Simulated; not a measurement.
The parent structure is VPbO3 (space group P4mm, No. 99; a = 3.7511 Å, c = 4.7323 Å; ferromagnetic). Axes: x, y, z lie along a, b, c of the conventional cell.

The values are results of Kohn–Sham DFT with the PBEsol functional, run with PAW and 420 eV plane waves, no SOC, not measurements.

It is then changed as follows: the cell is scaled by 0.9762 in all directions, atoms relaxed at fixed cell.

Problem. Predict the stress tensor and what it implies for the stiffness.

Solution. Stress of the strained cell less that of the base (GPa, compression positive):
```
    8.2     0.0     0.0
    0.0     8.2     0.0
    0.0     0.0     3.8
```

Then B = −ΔP/(ΔV/V₀) with ΔV/V₀ = -0.0697 gives secant stiffness values (nonlinear terms included at this strain): B (at held cell shape, above the free-shape value) ≈ 96 GPa.

As a check, the harmonic strain energy −½ V₀ Δσ:ε is 20 meV/atom; the computed energy rise is 18 meV/atom.

The magnetic state is the one reached from the starting moments; the real material's order can differ, and small cells can't hold many antiferromagnetic ones. Stability against distortions was not tested. No Hubbard U is applied, and correlation can decide whether such a compound is a metal.
